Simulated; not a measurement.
The parent structure is GaN in the zinc blende structure (space group F-43m, No. 216; a = 4.4981 Å).

One thing is altered: full substitution Ga → B, then cell and atoms are relaxed.

Levels (PAW): PBEsol (420 eV, no spin-orbit coupling); r2SCAN (500 eV, scalar-relativistic without spin-orbit coupling); HSE06 (420 eV, spin-orbit coupling left out).

One geometry, relaxed with PBEsol, under each level:

Notes on the quantities. hole mass: degenerate bands, along [100].

```csv
level,band gap,lowest conduction level above the VBM at special points,electron mass,hole mass,pressure
PBEsol,4.30 eV,X 4.30 eV; K 6.78 eV; U 6.78 eV; Γ 8.81 eV,"0.89 mₑ along k, 0.29 mₑ across (at X)",0.52 mₑ (at Γ),-0.01 GPa
r2SCAN,5.01 eV,X 5.01 eV; K 7.54 eV; U 7.54 eV; Γ 9.60 eV,"0.87 mₑ along k, 0.29 mₑ across (at X)","0.48, 0.51, 0.51 mₑ (at Γ)",1.32 GPa
HSE06,[?],[?],–,–,–
```

Problem. Give the withheld HSE06 results.

Solution. 
- HSE06, band gap: 5.80 eV
- HSE06, lowest conduction level above the VBM at special points: X 5.80 eV; K 8.40 eV; U 8.40 eV; Γ 10.61 eV

Single points use the geometry relaxed with PBEsol. Their cutoffs differ, which shifts pressures a little. HSE06 was sampled on its mesh, a few special points and the semilocal edge points, so its gap is an upper bound. Masses are band curvatures over ±0.01 Å⁻¹ around the edge. Along k means along the line from Γ to the band edge. No phonon test of stability was made. This is not the structure that GaN has at room temperature and ambient pressure.
